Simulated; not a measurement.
Consider Sn in the diamond structure (space group Fd-3m, No. 227; a = 6.6558 Å; relaxed with 0.1 eV smearing). Axes: x, y, z lie along the cube axes.

Computed with PBE, without spin-orbit coupling, earlier PAW set.

Now apply this change: biaxial strain −4.41 %, plane normal [110], relaxed out of plane (Cartesian); in-plane vectors clamped, the third vector and the atoms free.

Question: What happens to the energy relative to the base, out-of-plane strain and in-plane stress?

Answer: The energy increases by 34 meV/atom; the out-of-plane strain comes out as +3.49 %; the mean in-plane stress (compression positive) amounts to +3.4 GPa.

Whether these cells are dynamically stable was not tested.
